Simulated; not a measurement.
W on the 1x1 (111) surface of fcc Ni, ferromagnetic, one in a 2x2 cell, energies for each (21.5 Å²). Energies are against an atom of bcc W, without zero-point or thermal terms; each row is named by its start. No converged result for: 6 more starts.

Computed with PBE (plane waves to 420 eV, PAW).

Model: 17-atom slab, 6.0 Å thick at the start under the adsorbate (thin: gaps and levels are the slab's own), 7x7x1 mesh, Fermi-Dirac 0.1 eV, dipole correction, 8 atoms held, the rest relaxed; each run with such symmetry as its start has; spin-polarised, no spin-orbit, no U, no dispersion correction.

A negative adsorption energy means that the adsorbate is more stable on the surface than in its reference. Heights count from the host atoms within 0.3 Å of the top one.

```csv
starting site,E_ads (eV),height (Å),nearest host atom (Å),bonded to,Δ work function (eV),lateral drift (Å),moment (μB)
top Ni,(withheld),(withheld),Ni 2.12,7 Ni,-1.28,0.0,8.1
hollow Ni-Ni-Ni over Ni at depth 2.0 Å,(withheld),0.99,Ni 2.24,6 Ni,-1.72,0.0,7.8
```

**Question.** Fill in the missing entries.

**Answer.** 
- top Ni, E_ads (eV): 3.57
- top Ni, height (Å): 0.98
- hollow Ni-Ni-Ni over Ni at depth 2.0 Å, E_ads (eV): 3.33
